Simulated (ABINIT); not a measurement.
**A self-consistent single point of SiRu (P2_13, 8 atoms in the cell) with ABINIT**

Method of the run: PBE, norm-conserving pseudopotentials (PseudoDojo nc-sr-05 PBE standard) (plane waves; ABINIT 10.0.3).

Input:

```
# SiRu, PseudoDojo nc-sr-05 PBE standard
pp_dirpath "./"
pseudos "Si.upf, Ru.upf"
acell 9.0679150597 9.0679150597 9.0679150597
rprim
         1.0000000000    0.0000000000    0.0000000000
         0.0000000000    1.0000000000    0.0000000000
         0.0000000000    0.0000000000    1.0000000000
natom 8
ntypat 2
znucl 14 44
typat 1 1 1 1 2 2 2 2
xcart
         1.4728107640    3.0611467659    6.0067682938
         3.0611467659    6.0067682938    1.4728107640
         6.0067682938    1.4728107640    3.0611467659
         7.5951042957    7.5951042957    7.5951042957
         7.8944361718    5.7074364177    3.3604786420
         5.7074364177    3.3604786420    7.8944361718
         3.3604786420    7.8944361718    5.7074364177
         1.1734788879    1.1734788879    1.1734788879
ecut 1143 eV
occopt 3
tsmear 0.02 eV
nband 51
kptopt 1
ngkpt 6 6 6
nshiftk 1
shiftk 0 0 0
nstep 100
toldfe 1.0e-09
prtwf 0
prtden 0
prtvol 1
```

Output, abridged:

```
 Symmetries : space group P2_1 3 (#198); Bravais cP (primitive cubic)

 -outvars: echo values of preprocessed input variables --------
            acell      9.0679150597E+00  9.0679150597E+00  9.0679150597E+00 Bohr
             ecut      4.20044789E+01 Hartree
              ixc     -101130
         kptrlatt        6    0    0      0    6    0      0    0    6
          kptrlen      5.44074904E+01
            natom           8
            nband          51
            ngfft          54      54      54
             nkpt          24
            nstep         100
             nsym          12
           ntypat           2
           occopt           3
          spgroup         198
           toldfe      1.00000000E-09 Hartree
           tsmear      7.34986508E-04 Hartree
            typat      1  1  1  1  2  2  2  2
             xred      1.6242000000E-01  3.3758000000E-01  6.6242000000E-01
                       3.3758000000E-01  6.6242000000E-01  1.6242000000E-01
                       6.6242000000E-01  1.6242000000E-01  3.3758000000E-01
                       8.3758000000E-01  8.3758000000E-01  8.3758000000E-01
                       8.7059000000E-01  6.2941000000E-01  3.7059000000E-01
                       6.2941000000E-01  3.7059000000E-01  8.7059000000E-01
                       3.7059000000E-01  8.7059000000E-01  6.2941000000E-01
                       1.2941000000E-01  1.2941000000E-01  1.2941000000E-01
            znucl       14.00000   44.00000

== DATASET  1 ==================================================================

 Real(R)+Recip(G) space primitive vectors, cartesian coordinates (Bohr,Bohr^-1):
 R(1)=  9.0679151  0.0000000  0.0000000  G(1)=  0.1102789  0.0000000  0.0000000
 R(2)=  0.0000000  9.0679151  0.0000000  G(2)=  0.0000000  0.1102789  0.0000000
 R(3)=  0.0000000  0.0000000  9.0679151  G(3)=  0.0000000  0.0000000  0.1102789
 Unit cell volume ucvol=  7.4562821E+02 bohr^3
 Angles (23,13,12)=  9.00000000E+01  9.00000000E+01  9.00000000E+01 degrees

 getcut: wavevector=  0.0000  0.0000  0.0000  ngfft=  54  54  54
         ecut(hartree)=     42.004   => boxcut(ratio)=   2.04114

12 -101130 2 -1 1510                          pspcod,pspxc,lmax,lloc,mmax
     nproj     2     2     2

12 -101130 2 -1 1584                          pspcod,pspxc,lmax,lloc,mmax
     nproj     2     2     2

   9.42803566E+03                                ecore*ucvol(ha*bohr**3)

_setup2: Arith. and geom. avg. npw (full set) are    9699.088    9699.070

--- !BeginCycle
solver: {iscf: 7, nstep: 100, nline: 4, wfoptalg: 0, }
tolerances: {toldfe: 1.00E-09, }
...

     iter   Etot(hartree)      deltaE(h)  residm     vres2
 ETOT  1  -420.46669942196    -4.205E+02 1.063E-01 2.009E+03
 ETOT  2  -419.20759667758     1.259E+00 4.560E-02 1.021E+04
 ETOT  3  -421.41407334841    -2.206E+00 2.057E-02 9.589E+01
 ETOT  4  -421.43213323605    -1.806E-02 1.060E-02 4.139E+00
 ETOT  5  -421.43303486128    -9.016E-04 3.112E-03 5.883E-02
 ETOT  6  -421.43304712595    -1.226E-05 2.958E-03 4.132E-04
 ETOT  7  -421.43304727984    -1.539E-07 1.163E-03 2.680E-04
 ETOT  8  -421.43304734079    -6.096E-08 1.695E-03 1.140E-06
 ETOT  9  -421.43304734146    -6.664E-10 6.475E-04 4.898E-08
 ETOT 10  -421.43304734150    -3.564E-11 1.268E-03 7.380E-10

 At SCF step   10, etot is converged :
  for the second time, diff in etot=  3.564E-11 < toldfe=  1.000E-09

 Cartesian components of stress tensor (hartree/bohr^3)
  sigma(1 1)=  2.92571675E-04  sigma(3 2)=  0.00000000E+00
  sigma(2 2)=  2.92571675E-04  sigma(3 1)=  0.00000000E+00
  sigma(3 3)=  2.92571675E-04  sigma(2 1)=  0.00000000E+00

 ----iterations are completed or convergence reached----

 reduced coordinates (array xred) for    8 atoms
       0.162419999998      0.337580000002      0.662419999998
       0.337580000002      0.662419999998      0.162419999998
       0.662419999998      0.162419999998      0.337580000002
       0.837580000002      0.837580000002      0.837580000002
       0.870590000000      0.629410000000      0.370590000000
       0.629410000000      0.370590000000      0.870590000000
       0.370590000000      0.870590000000      0.629410000000
       0.129410000000      0.129410000000      0.129410000000
 cartesian forces (eV/Angstrom) at end:
    1      0.06648294641577    -0.06648294641577     0.06648294641577
    2     -0.06648294641577     0.06648294641577     0.06648294641577
    3      0.06648294641577     0.06648294641577    -0.06648294641577
    4     -0.06648294641577    -0.06648294641577    -0.06648294641577
    5      0.13896041165147    -0.13896041165147     0.13896041165147
    6     -0.13896041165147     0.13896041165147     0.13896041165147
    7      0.13896041165147     0.13896041165147    -0.13896041165147
    8     -0.13896041165147    -0.13896041165147    -0.13896041165147
 frms,max,avg= 1.0892653E-01 1.3896041E-01   0.000E+00  0.000E+00  0.000E+00 e/A
 length scales=  9.067915059700  9.067915059700  9.067915059700 bohr
              =  4.798533979023  4.798533979023  4.798533979023 angstroms
 Fermi (or HOMO) energy (hartree) =   0.46968   Average Vxc (hartree)=  -0.46904
 Eigenvalues (hartree) for nkpt=  24  k points:
 kpt#   1, nband= 51, wtk=  0.00463, kpt=  0.0000  0.0000  0.0000 (reduced coord)
  -2.20204   -2.20063   -2.20063   -2.20063   -1.10757   -1.10757   -1.10757   -1.10232
  -1.10048   -1.10048   -1.10048   -1.09578   -1.09578   -1.09394   -1.09394   -1.09394
   0.02440    0.17082    0.17082    0.17082    0.28028    0.28028    0.28028    0.31010
   0.31201    0.31201    0.31201    0.34057    0.34057    0.34057    0.34084    0.34084
   0.38575    0.38575    0.38575    0.45001    0.45001    0.45001    0.45667    0.45667
   0.50082    0.50082    0.50082    0.57392    0.57392    0.57392    0.62177    0.62180
   0.65240    0.65240    0.66903
      occupation numbers for kpt#   1
   2.00000    2.00000    2.00000    2.00000    2.00000    2.00000    2.00000    2.00000
   2.00000    2.00000    2.00000    2.00000    2.00000    2.00000    2.00000    2.00000
   2.00000    2.00000    2.00000    2.00000    2.00000    2.00000    2.00000    2.00000
   2.00000    2.00000    2.00000    2.00000    2.00000    2.00000    2.00000    2.00000
   2.00000    2.00000    2.00000    2.00000    2.00000    2.00000    2.00000    2.00000
   0.00000    0.00000    0.00000    0.00000    0.00000    0.00000    0.00000    0.00000
   0.00000    0.00000    0.00000
 prteigrs : prtvol=0 or 1, do not print more k-points.

--- !EnergyTerms
comment             : Components of total free energy in Hartree
kinetic             :  1.37235743976212E+02
hartree             :  9.14331752204478E+01
xc                  : -7.47358971824153E+01
Ewald energy        : -3.02192052393365E+02
psp_core            :  1.26444192244814E+01
local_psp           : -3.18931548827772E+02
non_local_psp       :  3.31131174086024E+01
internal            : -4.21433042573809E+02
'-kT*entropy'       : -4.76768729924093E-06
total_energy        : -4.21433047341496E+02
total_energy_eV     : -1.14677764224990E+04
band_energy         : -2.86445591289517E+01
...

-Cartesian components of stress tensor (GPa)         [Pressure= -8.6078E+00 GPa]
- sigma(1 1)=  8.60775441E+00  sigma(3 2)=  0.00000000E+00
- sigma(2 2)=  8.60775441E+00  sigma(3 1)=  0.00000000E+00
- sigma(3 3)=  8.60775441E+00  sigma(2 1)=  0.00000000E+00

 Calculation completed.
```

The run converged in 10 iterations.

The starting cell comes from a database of computed structures (which also holds hypothetical and non-ambient phases and stackings), without a prior relaxation at this level. Its lattice was rescaled by a random factor within 2.5 % of one. Spin polarisation is off. With a pressure of about -9 GPa the cell is away from its equilibrium volume at this level.

Cost on one core of a shared machine: roughly 9 min.
